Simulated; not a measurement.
Partial pair distribution functions of a relaxed model of amorphous Si₄₈N₆₀, broadened by 0.06 Å; density 2.80 g/cm³. Calculation: PBE, scalar-relativistic without spin-orbit coupling (plane waves to 420 eV, PAW). The usual formal charges leave 12 electrons over, so the level spacing at the Fermi energy parts defect or band states and needn't be the band gap.

Preparation: random packing, a CHGNet melt and quench, and a DFT relaxation. N atoms were pushed apart under 1.9 Å during the dynamics, to hinder bonds among them. The hot cell was widened where its pressure passed 15 GPa and was brought back towards the set density. It is the lowest in DFT energy of 2 quenches. It is a model cell: composition and starting density were chosen by hand, and all elements were melted together. No dispersion term was used. Its final density is the set value, 2.80 g/cm³. Cooling (nominally 150 K/ps over its main leg) ran many orders faster than in experiment, which tends to leave more defects and strain. Values belong to this one cell and scatter from quench to quench. The volume was held where the preparation left it and the shape relaxed, at a PBE pressure of -5.7 GPa (tension). Stress components on the final sampling reach 5.8 GPa.

```csv
r (Å),g Si-N,g Si-Si,g N-N
1.50,0.01,0.00,0.00
1.60,0.68,0.00,0.00
1.70,7.09,0.00,0.00
1.80,9.85,0.00,0.00
1.90,2.61,0.00,0.00
2.00,0.34,0.00,0.00
2.10,0.02,0.00,0.00
2.20,0.00,0.01,0.00
2.30,0.00,0.21,0.02
2.40,0.02,0.65,0.24
2.50,0.10,0.85,0.65
2.60,0.05,0.59,1.16
2.70,0.01,0.43,2.07
2.80,0.13,1.23,3.40
2.90,0.32,2.25,3.76
3.00,0.45,2.96,3.15
3.10,0.58,3.24,1.83
3.20,0.61,2.44,0.99
3.30,0.99,1.59,0.63
3.40,1.17,0.66,0.29
3.50,1.14,0.37,0.29
3.60,1.32,0.32,0.52
3.70,1.19,0.47,0.52
3.80,1.12,0.48,0.40
3.90,1.21,0.28,0.47
4.00,1.32,0.58,0.64
4.10,1.47,1.02,0.74
4.20,1.52,0.94,0.68
4.30,1.53,0.86,0.76
4.40,1.62,0.87,0.80
4.50,1.65,0.79,0.76
4.60,1.21,1.06,0.76
4.70,0.78,1.08,0.99
4.80,0.66,0.99,1.22
4.90,0.57,1.03,1.26
5.00,0.53,1.09,1.37
5.10,0.53,1.16,1.37
5.20,0.59,1.13,1.45
5.30,0.69,1.31,1.35
5.40,0.66,1.33,1.38
```

Within 2.12 Å each Si has 3.77 N neighbours on average.
